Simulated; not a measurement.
The structure below was relaxed with PBEsol, no spin-orbit coupling, at pressure 1.5 GPa.

```yaml
crystal:
  lattice:
    - [1.99894, 1.15409, 6.65915]
    - [-1.99894, 1.15409, 6.65915]
    - [0.00000, -2.30818, 6.65915]
  atoms:
    - { symbol: La, position: [0.74197, 0.74197, 0.74197] }
    - { symbol: La, position: [0.25803, 0.25803, 0.25803] }
    - { symbol: O, position: [0.62297, 0.62297, 0.62297] }
    - { symbol: O, position: [0.37703, 0.37703, 0.37703] }
    - { symbol: F, position: [0.87083, 0.87083, 0.87083] }
    - { symbol: F, position: [0.12917, 0.12917, 0.12917] }
```

Q: Find the space group and the Wyckoff positions.

A: Space group R-3m, hexagonal axes (No. 166); a = 3.998 Å, b = 3.998 Å, c = 19.977 Å, α = 90.00°, β = 90.00°, γ = 120.00°

```tsv
atom	site	symmetry	x	y	z
La	6c	3m	0.0000	0.0000	0.2580
O	6c	3m	0.0000	0.0000	0.3770
F	6c	3m	0.0000	0.0000	0.1292
```

Q: Describe the coordination.

A: The crystal has 18 atoms in its conventional cell. Lattice parameters: a = b = 3.9979 Å, c = 19.9774 Å, α = β = 90.00°, γ = 120.00°. La sees 4 O at 2.377–2.393 Å and 4 F at 2.547–2.574 Å. O sees 4 La at 2.377–2.393 Å (tetrahedral). F has 4 La at 2.547–2.574 Å (tetrahedral). (Neighbours: up to the widest gap in distance over summed covalent radii, below 1.35, at either atom; cation-cation and far metal-metal contacts left out.)

Load acts through the strain it causes; cell and atoms are relaxed under it. No phonon test of stability was made. The cell was made from LaOF (space group R-3m, No. 166) by this change: pressure 1.5 GPa.
